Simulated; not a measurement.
The reference is SrO in the rock salt structure (space group Fm-3m, No. 225; a = 5.195 Å). Axes: x, y, z lie along the cube axes.

It is then changed as follows: the cell is stretched by 3.00 % along z with no lateral relaxation; the atoms relax in the strained cell.

Method: PBE (PAW; 420 eV plane waves; no SOC).

Q: Give the band edges at the high-symmetry points of the new zone, measured from its valence-band maximum.

A: 
```csv
point,valence edge (eV),conduction edge (eV)
Γ,0.00,3.54
X,-0.11,3.28
P,-0.43,5.72
N,-1.03,6.29
M,-0.11,3.38
S,-0.59,4.93
S₀,-0.59,4.93
R,-0.47,5.64
G,-0.47,5.64
```

The gap is 3.28 eV, indirect, Γ → X.

Whether these cells are dynamically stable was not tested. Labels are those of the standard path for the cell's own space group.
